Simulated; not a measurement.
LiBr under a change: uniaxial strain ε_zz = +2.31 %

Take LiBr in the rock salt structure (space group Fm-3m, No. 225; a = 5.511 Å) as the base. Axes: x, y, z lie along the cube axes.

Now apply this change: uniaxial strain ε_zz = +2.31 %, all other strain components held at zero, atoms relaxed at fixed cell.

Level of theory: PBE, scalar-relativistic without spin-orbit coupling. Γ-centred 10×10×10 mesh, Fermi–Dirac width 0.05 eV.

Volume per atom: 21.41 Å³ (base 20.92 Å³)
Space group: I4/mmm (No. 139) (base Fm-3m (No. 225))
Shortest interatomic distance: 2.756 Å (base 2.756 Å)
Energy relative to the base (free energy F): +1.3 meV/atom
Pressure (mean of the normal stresses, compression positive): -0.54 GPa (base 0.00 GPa)
Band gap: 4.78 eV (base 4.91 eV)
Gap character: direct at Γ
Electron mass: 0.35 mₑ (at Γ) (base 0.35 mₑ (at Γ))
Valence-band top at Γ (three highest levels, from the VBM): 0.00, -0.06, -0.06 eV
Valley order (the lowest conduction-band minima on the path, energy above the VBM, named in the base's zone): Γ 4.78 eV; L along [1-11] 5.57 eV; X along [100] 6.15 eV; X along [001] 6.19 eV (base Γ 4.91 eV; L along ⟨111⟩ 5.62 eV; X along ⟨100⟩ 6.23 eV)
Stress (xx, yy, zz, yz, xz, xy; compression positive): (-0.38, -0.38, -0.84, 0.00, 0.00, 0.00) GPa

Masses are band curvatures over ±0.01 Å⁻¹ around the edge. Stability against distortions was not tested. Labels are those of the standard path for the cell's own space group.
